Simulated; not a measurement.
Given:

```xyz
4
Lattice="3.2795 0.0000 0.0000 -1.6397 2.8401 0.0000 0.0000 0.0000 5.1667" Properties=species:S:1:pos:R:3 pbc="T T T"
Zn     0.0000     1.8934    -0.0091
Zn     1.6397     0.9467     2.5742
O      0.0000     1.8934     1.9828
O      1.6397     0.9467     4.5661
```

No spin polarisation.

Computed with PBE, PAW, 420 eV (spin-orbit coupling left out). Settings: 12×12×6 k-points, 0.05 eV Fermi–Dirac smearing.

**Question.** What gap character does the calculation give?

**Answer.** Direct at Γ.

**Question.** What space group does the calculation give?

**Answer.** P6_3mc (No. 186).

**Question.** Estimate the valence-band top at Γ (three highest levels, from the VBM).

**Answer.** 0.00, 0.00, -0.08 eV.

The cells carry an imposed strain or load. Stability against distortions was not tested. The cell was made from ZnO in the wurtzite structure (space group P6_3mc, No. 186) by this change: uniaxial strain ε_zz = −2.40 %.
